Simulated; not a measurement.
## CoSi: element substitutions

Base system: CoSi (space group P2_13, No. 198; a = 4.431 Å; non-magnetic).

Each row replaces one element on all its sites; cell and atoms are relaxed.

All numbers come from PBE (PAW; 420 eV plane waves; no spin-orbit coupling).

Q: Only one of these changes the space group of the base. Which?
A. Si → Tl
B. Si → Pd
C. Co → Hg

A: C, Co → Hg. Computed: Si → Tl: P2_13 (No. 198); Co → Hg: Fm-3m (No. 225); Si → Pd: P2_13 (No. 198)

The magnetic state is the one reached from the starting moments; the real material's order can differ, and small cells can't hold many antiferromagnetic ones. Stability against distortions was not tested. As relaxed here, TlCo, HgSi and CoPd are hypothetical phases, not in the database extracts checked. Seeded moments were not kept for the base. Spin-polarised in the final run: TlCo and CoPd; the other runs are not.
